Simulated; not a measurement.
Results of PBE0 (PAW) for antifluorite Li2Se.

Numerical settings: plane-wave cutoff 460 eV, 8×8×8 k mesh, Fermi–Dirac smearing 0.01 eV, scalar-relativistic PAW data made under PBE.

The cell has the measured lattice: a = 6.0019 Å, b = 6.0019 Å, c = 6.0019 Å, α = 90.00°, β = 90.00°, γ = 90.00°.

Problem. Estimate the band gap and smallest direct gap on the k points sampled that the calculation returns.

Solution. 
- band gap = 4.49 eV (on the SCF k mesh) (indirect)
- smallest direct gap on the k points sampled = 5.00 eV

Note: cell and atoms aren't relaxed at this level (pressure -0.6 GPa).

Spin–orbit coupling is not included.

Static lattice: no zero-point or thermal effects.

It cost about 2.6 core-minutes (a rough figure) of CPU time.

The program is an electronic-structure code.
